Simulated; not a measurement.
Start from NaF in the rock salt structure (space group Fm-3m, No. 225; a = 4.7012 Å). Axes: x, y, z lie along the cube axes.

Method: PBE, PAW, cutoff 420 eV, scalar-relativistic without spin-orbit coupling.

The change: a pure shear with ε_xy = ε_yx = 0.0143, atoms relaxed at fixed cell.

Problem. Predict the stress tensor and what it implies for the stiffness.

Solution. Stress of the strained cell less that of the base (GPa, compression positive):
```
   0.01   -0.77    0.00
  -0.77    0.01    0.00
   0.00    0.00   -0.02
```

Then −Δσ/γ with γ = 2ε = 0.0286 gives secant stiffness values (nonlinear terms included at this strain): C66 ≈ 27 GPa.

Whether these cells are dynamically stable was not tested.
